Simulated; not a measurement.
**Step by step: formation energy of the neutral Al_Zn in ZnO (wurtzite, P6₃mc)**

Consider the formation energy of the neutral Al_Zn in ZnO (wurtzite, P6₃mc). Reaction: 16 ZnO (wurtzite) + Al (fcc) → cell A + Zn (hcp).

A: a supercell of 32 sites of ZnO (wurtzite, P6₃mc) with Al on a Zn site (4 O at 1.81–1.83 Å); partly filled levels with PBE (Al is a shallow donor, whose extra electron goes into the conduction band); an odd number of electrons; spin state with PBE: no moments.

The program with PAW potentials; structures come from PBE relaxations, nuclei static, no net charge. The program runs with its default PAW set. Other levels take these structures. The lattices are those relaxed with PBE, so at other levels the solids can be strained, which adds to the spread. Larger cells are relaxed from a start prepared with the learned potential CHGNet, on a coarser mesh till forces fall under 0.03 eV/Å, which some starts already meet. A dispersion term (D3(BJ), or D4 for r2SCAN) was computed beside these levels and is taken off wherever the name lacks it. With one donor electron per 32 sites, the cell is very heavily doped: the electron fills the conduction band well above its edge, which raises the formation energy. No correction for this band filling is made, so the values hold for this cell and not for a dilute donor, whose energy can be far lower. The value holds for the reservoirs listed; other chemical potentials shift it.

Total energies of the cells in eV, at zero smearing width. They compare only within one column; the weights balance every element.

```tsv
cell	atoms	weight	PBE	PBE+D3(BJ)
A: ZnO:Al_Zn	32	+1	-59410.74911	-59417.63812
Zn (hcp)	2	+1/2	-6638.06094	-6638.86478
ZnO (wurtzite)	32	−1	-62189.53891	-62196.46321
Al (fcc)	1	−1	-537.50370	-537.84002
```

PBE: (-59410.74911) + 1/2 × (-6638.06094) − (-62189.53891) − (-537.50370) = -2.737 eV.

PBE+D3(BJ): (-59417.63812) + 1/2 × (-6638.86478) − (-62196.46321) − (-537.84002) = -2.767 eV.

What follows from the PBE value: The value above is the Zn-rich limit, with Zn (hcp) as reservoir. The host forms with -1.42 eV/atom at this level, so before it gives way to its other element Δμ(Zn) can go down to -1.42 × 2 = -2.84 eV (other compounds may narrow the range). The defect releases 1 Zn, so with Al still held at fcc Al, the Zn-poor end is -2.74 + 1 × (-2.84) = -5.58 eV. That end is only formal: Al metal reduces ZnO and can't coexist with it, least of all under oxygen-rich conditions. In equilibrium, Al₂O₃ or ZnAl₂O₄ caps the chemical potential of Al well below that of the metal, which raises the formation energy at both ends, and most at the Zn-poor one.
